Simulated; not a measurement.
Take BeTe in the zinc blende structure (space group F-43m, No. 216) as the base.

```
CELL_PARAMETERS angstrom
      0.00000     2.83176     2.83176
      2.83176     0.00000     2.83176
      2.83176     2.83176     0.00000
ATOMIC_POSITIONS crystal
  Be 0.00000 0.00000 0.00000
  Te 0.25000 0.25000 0.25000
```

Cartesian axes are those of the cell as printed.

Method: PBE, without spin-orbit coupling.

For the base:

```
Item                                Result
---------------------  -------------------
Smallest direct gap                3.64 eV
Valence-band top at Γ  0.00, 0.00, 0.00 eV
```

It is then changed as follows: tensile biaxial strain of 0.83 % in the plane normal to [111], as in epitaxy on a mismatched substrate; the out-of-plane cell vector and the atoms relax.

Question: How does this affect the in-plane stress?

Answer: The mean in-plane stress (compression positive) comes out as -1.1 GPa.

Question: Predict the new smallest direct gap.

Answer: The smallest direct gap decreases by 0.14 eV to 3.50 eV.

Question: Predict the new energy relative to the base.

Answer: The energy increases by 1.3 meV/atom.

Question: What happens to the valence-band top at Γ?

Answer: The valence-band top at Γ (three highest levels, from the VBM) goes from 0.00, 0.00, 0.00 eV to 0.00, -0.08, -0.08 eV.

Spin-orbit coupling, missing from the scalar runs, can matter with Te. Whether these cells are dynamically stable was not tested.
